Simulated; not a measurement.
# TiS₂ (P-3m1, No. 164, 9 atoms in the cell; start mp-2156)

These are r²SCAN+rVV10 (plane waves, PAW) values and carry that method's errors.

Run with plane-wave cutoff 560 eV, 18×18×4 k mesh (along the axes of the cell as run), Fermi–Dirac smearing 0.05 eV, no spin polarisation, scalar-relativistic PAW data made under PBE.

Cell (relaxed at this level):

```cif
data_S2Ti
_chemical_formula_sum 'Ti1 S2'
_space_group_name_H-M_alt 'P-3m1'
_space_group_IT_number 164
_space_group_name_Hall '-P 3 2"'
_cell_length_a 3.41043
_cell_length_b 3.41043
_cell_length_c 5.74206
_cell_angle_alpha 90.000
_cell_angle_beta 90.000
_cell_angle_gamma 120.000
loop_
_atom_site_label
_atom_site_type_symbol
_atom_site_symmetry_multiplicity
_atom_site_Wyckoff_symbol
_atom_site_fract_x
_atom_site_fract_y
_atom_site_fract_z
_atom_site_occupancy
Ti1 Ti 1 a 0.00000 0.00000 0.00000 1
S1 S 2 d 0.33333 0.66667 0.24493 1
```
(The calculation used a cell of 9 atoms; values per cell refer to that cell.)

```
Quantity                                                                                 Result
-------------------------------------------  --------------------------------------------------
band gap                                     0.13 eV (under three smearing widths, so not firm)
smallest direct gap on the k points sampled                                             0.60 eV
```

Static lattice: no zero-point or thermal effects.

It cost roughly 2.0 core-minutes of CPU time.

A start named mp-… is a Materials Project structure, which need not be a measured phase.
